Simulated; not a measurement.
# The (21-31) surface of Y2C in its 1x1 cell (cut with top plane Y, bottom plane Y), outermost plane spacing 0.31 Å in the ideal cut

All values below come from PBE (plane waves to 420 eV, PAW).

Model: 27-atom slab, C9Y18, 10.0 Å thick at the start (thin: gaps and levels are the slab's own), 6x4x1 mesh, Fermi-Dirac 0.1 eV, dipole correction, all atoms relaxed; start symmetry kept, larger cells not searched; no spin, no spin-orbit, no U.

The surface energy (mean of both faces) comes out as 1.23 J/m², the surface energy before relaxation is 1.46 J/m² and the work function of the top face is 2.65 eV. The energy released by relaxation comes out as 1.68 eV and the cost is about 19 core-minutes (a rough figure).
